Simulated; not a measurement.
The reference is AlN in the wurtzite structure (space group P6_3mc, No. 186; a = 3.1303 Å, c = 5.0181 Å). Axes: x lies along a and z along c of the hexagonal cell.

Calculations: plane-wave PAW DFT at the PBE level (unnamed code 420 eV), no SOC.

Strains are applied to the cell and any free atomic positions relax; under biaxial strain the out-of-plane vector relaxes too.

One change was made to it. Results:

The band gap drops by 0.047 eV, from 4.03 eV to 3.99 eV; the valence-band top at Γ (three highest levels, from the VBM) goes from 0.00, -0.20, -0.20 eV to 0.00, -0.24, -0.28 eV; the shortest interatomic distance drops by 0.6 pm (190.3 pm → 189.7 pm).

Problem. Name the change that was made.
(A) tensor shear ε_xz = +1.52 %
(B) uniaxial strain ε_yy = +3.83 %
(C) biaxial strain +3.07 %, plane normal [001], relaxed out of plane
(D) isotropic strain +1.80 %
(E) strain tensor (xx, yy, zz, yz, xz, xy) = (+0.92, −0.57, −0.47, −0.69, +1.22, −0.91) %

Solution. A, tensor shear ε_xz = +1.52 %. For comparison, the valence-band top at Γ in the other runs: isotropic strain +1.80 % gives 0.00, -0.18, -0.18 eV; uniaxial strain ε_yy = +3.83 % gives 0.00, -0.21, -0.44 eV; strain tensor (xx, yy, zz, yz, xz, xy) = (+0.92, −0.57, −0.47, −0.69, +1.22, −0.91) % gives 0.00, -0.20, -0.38 eV; biaxial strain +3.07 %, plane normal [001], relaxed out of plane gives 0.00, -0.53, -0.53 eV.

Gaps are Kohn–Sham eigenvalue differences; semilocal functionals usually give less than the measured gap. Stability against distortions was not tested.
